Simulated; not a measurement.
Results of r²SCAN (plane waves, PAW) for cubic perovskite CsCaCl₃.

The input as run:

Input:
```yaml
crystal:
  lattice:
    - [5.2987431312, 0.0, 0.0]
    - [0.0, 5.2987431312, 0.0]
    - [0.0, 0.0, 5.2987431312]
  atoms:
    - { symbol: Cs, position: [0.0, 0.0, 0.0] }
    - { symbol: Ca, position: [0.5, 0.5, 0.5] }
    - { symbol: Cl, position: [0.5, 0.0, 0.5] }
    - { symbol: Cl, position: [0.0, 0.5, 0.5] }
    - { symbol: Cl, position: [0.5, 0.5, 0.0] }
basis:
  ecutwfc: 560
  ecutrho_ratio: 4
  xc_grid: 3
kpoints:
  mp_grid: { grid: [6, 6, 6] }
hamiltonian:
  xc: r2scan
  dispersion: none
  pseudopotentials: { kind: paw }
scf:
  occupations: { method: fermi_dirac, width: 0.01 }
  convergence: { dr2_threshold: 0.0000000005 }
output:
  forces: true
  stress: true
  eigenvalues: true
```

Q: How many irreducible k-points, plane waves at Γ does the program set up, and what pressure does the run end with?

A: 20 irreducible k-points, 4457 plane waves at Γ; P = 1.97 GPa, so the cell is compressed and would expand at this level.

Output (set-up and result lines):

```
Crystal: 5 atoms, lattice volume = 148.771 Å³
Basis set: ecut = 560 eV, 4457 PW (Γ), exchange–correlation on 135×135×135 points (27 copies of the dense FFT grid, shifted against one another)
Bands: 25, of which v1, the nominal top of the filled ones, is band 20 counted from 1 (19 counted from 0)
Symmetry: 48 space group operations
Space group: Pm-3m (ITA 221), of the structure as read, at distance tolerance 5.3e-5 Å
k-points: 20 of 216
Functional: x = r2scan, c = r2scan; τ floored in thin density (d = 2e-4 eV/Å³)
SCF iter   1: F=—  HF=-10771.150742 eV  |F-HF|=—  |Δ(HF+E_count)|=         —  Δρ=4.36e-3  dr2=2.06e-2  dr2_τ=1.00e-2
SCF iter   2: F=—  HF=-10771.213989 eV  |F-HF|=—  |Δ(HF+E_count)|=   6.32e-2  Δρ=2.24e-3  dr2=5.45e-3  dr2_τ=1.80e-4
  ...
SCF iter   7: F=—  HF=-10771.212497 eV  |F-HF|=—  |Δ(HF+E_count)|=   4.41e-9  Δρ=4.75e-7  dr2=6.96e-10  dr2_τ=3.14e-11
SCF iter   8: F=-10771.212497 eV  HF=-10771.212497 eV  |F-HF|=1.27e-11  |Δ(HF+E_count)|=  2.13e-10  Δρ=9.82e-8  dr2=1.77e-11  dr2_τ=3.09e-12
SCF 1 converged in 8 iterations: F = -10771.212497 eV  dr2 = 1.77e-11
SCF converged after 8 iterations
Free energy (F): -10771.212497 eV
Internal energy: -10771.212497 eV  (E = F + TS)
E sigma→0 (E₀):  -10771.212497 eV
Fermi energy:    5.258365 eV
--- Forces (eV/Å), atoms counted from 1 ---
  atom   1  Cs    -0.00000000     0.00000000    -0.00000000
  atom   2  Ca     0.00000000     0.00000000    -0.00000000
  atom   3  Cl     0.00000000    -0.00000000    -0.00000000
  atom   4  Cl     0.00000000     0.00000000     0.00000000
  atom   5  Cl     0.00000000    -0.00000000     0.00000000
--- Stress (GPa, compression-positive) ---
        1.969951       0.000000      -0.000000
        0.000000       1.969951       0.000000
        0.000000       0.000000       1.969951
  P = ⅓ Tr σ = 1.9700 GPa (19.700 kbar)
```

The cell is one volume of an energy–volume scan, off the minimum.

The PAW data were made under PBE.

Note: this is a single point with the atoms held at their cubic sites, so the structure can be a saddle point above a distorted one. Note: the volume lies 5 % below that of the published cell.

It cost very roughly 10 core-seconds of CPU time.
